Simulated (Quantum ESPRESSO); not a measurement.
# Input and output of a self-consistent single point for HfGeS (P4/nmm, 6 atoms in the cell) (Quantum ESPRESSO)

Method: LDA (PW92), PseudoDojo standard norm-conserving (LDA) pseudopotentials (plane waves; Quantum ESPRESSO 7.5).

The input file:

```fortran
&CONTROL
   calculation = 'scf'
   prefix = 'HfGeS'
   outdir = './tmp/'
   pseudo_dir = './'
   verbosity = 'high'
   tprnfor = .true.
   tstress = .true.
/
&SYSTEM
   ibrav = 0
   nat = 6
   ntyp = 3
   ecutwfc = 80
   occupations = 'smearing'
   smearing = 'fermi-dirac'
   degauss = 0.0036749
/
&ELECTRONS
   conv_thr = 1.0d-10
/
ATOMIC_SPECIES
Hf   178.4900  Hf.upf
Ge    72.6300  Ge.upf
S     32.0600  S.upf
ATOMIC_POSITIONS {angstrom}
Hf    0.0000000000    1.7974425000    5.7326099433
Hf    1.7974425000    0.0000000000    2.1614810567
Ge    1.7974425000    1.7974425000    0.0000000000
Ge    0.0000000000    0.0000000000    0.0000000000
S     0.0000000000    1.7974425000    2.9986494073
S     1.7974425000    0.0000000000    4.8954415927
K_POINTS {automatic}
7 7 4  0 0 0
CELL_PARAMETERS {angstrom}
   3.5948850000     0.0000000000     0.0000000000
   0.0000000000     3.5948850000     0.0000000000
   0.0000000000     0.0000000000     7.8940910000
```

Log, with long lists cut:

```
     Message from routine setup:
     using ibrav=0 with symmetry is DISCOURAGED, use correct ibrav instead
     G-vector sticks info
     --------------------
     sticks:   dense  smooth     PW     G-vecs:    dense   smooth      PW
     Sum        1185    1185    341                66693    66693   10137

     bravais-lattice index     =            0
     lattice parameter (alat)  =       6.7933  a.u.
     unit-cell volume          =     688.4442 (a.u.)^3
     number of atoms/cell      =            6
     number of atomic types    =            3
     number of electrons       =        64.00
     number of Kohn-Sham states=           38
     kinetic-energy cutoff     =      80.0000  Ry
     charge density cutoff     =     320.0000  Ry
     scf convergence threshold =      1.0E-10
     mixing beta               =       0.7000
     number of iterations used =            8  plain     mixing
     Exchange-correlation= SLA  PW   NOGX NOGC
                           (   1   4   0   0   0   0   0)

     crystal axes: (cart. coord. in units of alat)
               a(1) = (   1.000000   0.000000   0.000000 )
               a(2) = (   0.000000   1.000000   0.000000 )
               a(3) = (   0.000000   0.000000   2.195923 )

     reciprocal axes: (cart. coord. in units 2 pi/alat)
               b(1) = (  1.000000  0.000000  0.000000 )
               b(2) = (  0.000000  1.000000  0.000000 )
               b(3) = (  0.000000  0.000000  0.455389 )

     ./Hf.upf
     Pseudo is Norm-conserving + core correction, Zval = 12.0
     Using radial grid of 1618 points,  8 beta functions with:

     ./Ge.upf
     Pseudo is Norm-conserving + core correction, Zval = 14.0
     Using radial grid of 1524 points,  6 beta functions with:

     ./S.upf
     Pseudo is Norm-conserving + core correction, Zval =  6.0
     Using radial grid of 1132 points,  6 beta functions with:

     atomic species   valence    mass     pseudopotential
   [... lines left out ...]
         5        S      tau(   5) = (   0.0000000   0.5000000   0.8341433  )
         6        S      tau(   6) = (   0.5000000   0.0000000   1.3617797  )

   Crystallographic axes

     site n.     atom                  positions (cryst. coord.)
         1        Hf     tau(   1) = (  0.0000000  0.5000000  0.7261900  )
         2        Hf     tau(   2) = (  0.5000000  0.0000000  0.2738100  )
         3        Ge     tau(   3) = (  0.5000000  0.5000000  0.0000000  )
         4        Ge     tau(   4) = (  0.0000000  0.0000000  0.0000000  )
         5        S      tau(   5) = (  0.0000000  0.5000000  0.3798600  )
         6        S      tau(   6) = (  0.5000000  0.0000000  0.6201400  )

     number of k points=    30  Fermi-Dirac smearing, width (Ry)=  0.0037
                       cart. coord. in units 2pi/alat
        k(    1) = (   0.0000000   0.0000000   0.0000000), wk =   0.0102041
        k(    2) = (   0.0000000   0.0000000   0.1138473), wk =   0.0204082
        k(    3) = (   0.0000000   0.0000000  -0.2276947), wk =   0.0102041
   [... 27 lines left out ...]

     Dense  grid:    66693 G-vectors     FFT dimensions: (  40,  40,  90)

     Initial potential from superposition of free atoms

     starting charge      63.9956, renormalised to      64.0000
     Self-consistent Calculation

     iteration #  1     ecut=    80.00 Ry     beta= 0.70
     Davidson diagonalization with overlap

---- Real-time Memory Report at c_bands before calling an iterative solver
           239 MiB given to the printing process from OS
           201 MiB allocation reported by mallinfo(arena+hblkhd)
------------------
     ethr =  1.00E-02,  avg # of iterations =  3.4

     Threshold (ethr) on eigenvalues was too large:
     Diagonalizing with lowered threshold

     Davidson diagonalization with overlap

---- Real-time Memory Report at c_bands before calling an iterative solver
           256 MiB given to the printing process from OS
           210 MiB allocation reported by mallinfo(arena+hblkhd)
------------------
     ethr =  4.22E-04,  avg # of iterations =  3.0

     total energy              =    -627.35781984 Ry
     estimated scf accuracy    <       0.27512712 Ry

     iteration #  2     ecut=    80.00 Ry     beta= 0.70
     Davidson diagonalization with overlap

   [... lines left out ...]
------------------
     ethr =  4.30E-04,  avg # of iterations =  4.5

     total energy              =    -627.47747887 Ry
     estimated scf accuracy    <       0.09225697 Ry

   [... 8 blocks of this kind left out ...]

     iteration # 12     ecut=    80.00 Ry     beta= 0.70
     Davidson diagonalization with overlap

---- Real-time Memory Report at c_bands before calling an iterative solver
           280 MiB given to the printing process from OS
           248 MiB allocation reported by mallinfo(arena+hblkhd)
------------------
     ethr =  2.53E-12,  avg # of iterations =  2.1

     total energy              =    -627.49323610 Ry
     estimated scf accuracy    <          1.1E-10 Ry

     iteration # 13     ecut=    80.00 Ry     beta= 0.70
     Davidson diagonalization with overlap

---- Real-time Memory Report at c_bands before calling an iterative solver
           280 MiB given to the printing process from OS
           248 MiB allocation reported by mallinfo(arena+hblkhd)
------------------
     ethr =  1.79E-13,  avg # of iterations =  4.9
     End of self-consistent calculation

          k = 0.0000 0.0000 0.0000 (  8375 PWs)   bands (ev):

   -48.5158 -48.5154 -17.1692 -17.1328 -17.1294 -17.1294 -17.1261 -17.1261
   -10.6548 -10.5231 -10.3905 -10.3522 -10.3522 -10.2433 -10.2288 -10.2288
   -10.1781 -10.1172  -1.0386   0.6110   1.6461   8.3549   8.4608  10.0315
    10.0315  10.3663  11.5204  11.5204  12.0096  12.0144  12.0144  13.1454
    14.1040  14.9252  15.6254  15.8673  15.8673  15.9054

     occupation numbers
     1.0000   1.0000   1.0000   1.0000   1.0000   1.0000   1.0000   1.0000
     1.0000   1.0000   1.0000   1.0000   1.0000   1.0000   1.0000   1.0000
     1.0000   1.0000   1.0000   1.0000   1.0000   1.0000   1.0000   1.0000
     1.0000   1.0000   1.0000   1.0000   1.0000   1.0000   1.0000   1.0000
     1.0000   0.0015   0.0000   0.0000   0.0000   0.0000

          k = 0.0000 0.0000 0.1138 (  8318 PWs)   bands (ev):

   -48.5158 -48.5154 -17.1658 -17.1363 -17.1298 -17.1298 -17.1257 -17.1257
   -10.6548 -10.5232 -10.3905 -10.3522 -10.3522 -10.2433 -10.2288 -10.2288
   -10.1781 -10.1172  -0.9772   0.4394   1.7538   7.8106   9.4053  10.0399
    10.0399  10.4141  11.4957  11.4957  11.8291  12.0189  12.0189  12.2932
    14.3965  15.2345  15.6397  15.8888  15.9676  15.9676

     occupation numbers
     1.0000   1.0000   1.0000   1.0000   1.0000   1.0000   1.0000   1.0000
     1.0000   1.0000   1.0000   1.0000   1.0000   1.0000   1.0000   1.0000
     1.0000   1.0000   1.0000   1.0000   1.0000   1.0000   1.0000   1.0000
     1.0000   1.0000   1.0000   1.0000   1.0000   1.0000   1.0000   1.0000
     0.9832   0.0000   0.0000   0.0000   0.0000   0.0000

   [... 28 blocks of this kind left out ...]

     the Fermi energy is    14.5998 ev

!    total energy              =    -627.49323610 Ry
     estimated scf accuracy    <          2.3E-11 Ry
     smearing contrib. (-TS)   =      -0.00078060 Ry
     internal energy E=F+TS    =    -627.49245549 Ry

     The total energy is F=E-TS. E is the sum of the following terms:
     one-electron contribution =    -244.81991103 Ry
     hartree contribution      =     162.23388987 Ry
     xc contribution           =    -155.57487662 Ry
     ewald contribution        =    -389.33155772 Ry

     convergence has been achieved in  13 iterations

     Forces acting on atoms (cartesian axes, Ry/au):

     atom    1 type  1   force =     0.00000000    0.00000000   -0.00512860
     atom    2 type  1   force =     0.00000000    0.00000000    0.00512860
     atom    3 type  2   force =     0.00000000    0.00000000    0.00000000
     atom    4 type  2   force =     0.00000000    0.00000000    0.00000000
     atom    5 type  3   force =     0.00000000    0.00000000    0.00356421
     atom    6 type  3   force =     0.00000000    0.00000000   -0.00356421

     Total force =     0.008832     Total SCF correction =     0.000010

          total   stress  (Ry/bohr**3)                   (kbar)     P=      -49.06
  -0.00034577   0.00000000   0.00000000          -50.86        0.00        0.00
   0.00000000  -0.00034577   0.00000000            0.00      -50.86        0.00
   0.00000000   0.00000000  -0.00030905            0.00        0.00      -45.46

   JOB DONE.
```

The run converged in 13 iterations.

The starting cell comes from a database of computed structures (which also holds hypothetical and non-ambient phases and stackings), without a prior relaxation at this level. Its lattice was rescaled by a random factor within 2.5 % of one. With a pressure of about -5 GPa the cell is away from its equilibrium volume at this level.

Cost on one core of a shared machine: roughly 6 min.
